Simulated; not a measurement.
A computed series for Zr: response to strain

The reference is Zr in the hcp (Mg type) structure (space group P6_3/mmc, No. 194; a = 3.244 Å, c = 5.158 Å; relaxed with 0.1 eV smearing).

Strains are applied to the cell and any free atomic positions relax.

Computed with an electronic-structure code, r2SCAN, PAW, cutoff 500 eV, no spin-orbit coupling.

Candidates:
(a) isotropic strain +1.50 %
(b) isotropic strain +1.00 %
(c) isotropic strain +0.50 %
(d) isotropic strain +3.00 %

Notes on the quantities. energy relative to the base: free energy F.

### Question
Order them by energy relative to the base, highest first.

### Answer
(d) isotropic strain +3.00 % (+53 meV/atom), (a) isotropic strain +1.50 % (+14 meV/atom), (b) isotropic strain +1.00 % (+6.1 meV/atom), (c) isotropic strain +0.50 % (+1.5 meV/atom)

Whether these cells are dynamically stable was not tested. All final runs are without spin polarisation.
